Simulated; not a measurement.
The reference is MnO in the rock salt structure (space group Fm-3m, No. 225; a = 4.440 Å; ferromagnetic).

(Cell as relaxed with PBE.)

Levels (PAW): PBE (420 eV, spin-orbit coupling left out); PBEsol (420 eV, no SOC).

Each level relaxes its own structure.

| quantity | PBE | PBEsol |
|---|---|---|
| volume per atom | 10.94 Å³ | ? |
| lattice parameter a | 444.0 pm | ? |
| band gap | zero | ? |
| magnetic state | ferromagnetic | ? |
| largest site moment | 4.03 μB | ? |

**Question.** What does PBEsol give?

**Answer.** 
- volume per atom, PBEsol: 10.18 Å³
- lattice parameter a, PBEsol: 433.5 pm
- band gap, PBEsol: zero
- magnetic state, PBEsol: ferromagnetic
- largest site moment, PBEsol: 3.80 μB

PBE's volume per atom lies 0.76 Å³ above PBEsol's (7.5 %); PBE's lattice parameter a lies 10.5 pm above PBEsol's (2.4 %); PBE's largest site moment lies 0.23 μB above PBEsol's; the two agree on the band gap and magnetic state. Neither level is exact; PBEsol is the comparison here, not a measurement.

No phonon test of stability was made. No Hubbard U is applied and the magnetic state is the run's own (MnO ferromagnetic); other magnetic orders, which need larger cells, were not tried and can change the gap. In its common phase, real MnO is an antiferromagnetic insulator at low temperature.
